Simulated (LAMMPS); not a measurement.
Pressure dependence of Cu (fcc) at 810 K, from the crystal.

Computed with classical MD, pair style eam/alloy, file CuNi.eam.alloy, run in LAMMPS.

| P (GPa) | state | volume | coordination number |
|---|---|---|---|
| 0 | crystal; no diffusion seen in 30 ps | 12.3498 ± 0.0006 Å³/atom | 12.0 (counted to 3.18 Å) |
| 2 | crystal; no diffusion seen in 30 ps | 12.1313 ± 0.0006 Å³/atom | 12.0 (counted to 3.14 Å) |
| 5 | crystal; no diffusion seen in 30 ps | 11.8501 ± 0.0003 Å³/atom | 12.0 (counted to 3.10 Å) |

Caution (rows 2; 5): a run this short can hold a crystal over, or a liquid under, the potential's own melting point, which these runs don't give.

Estimate the isothermal bulk modulus at zero pressure. A parabola P(ln V) through the three points gives −dP/d ln V = 110 GPa at zero pressure.

States go by the mean squared displacement: a species diffuses where it passes 1.5 Å², still rises and gives D over 1e-6 cm²/s; a crystal has left its structure where atoms lie 0.35 Å off their sites on average or a cubic box changes its shape by 3 %, or the axial ratios of another lie 8 % off the starting cell's, which the potential's own relaxation can also do.

The ± values are statistical; the model's systematic error is not in them.
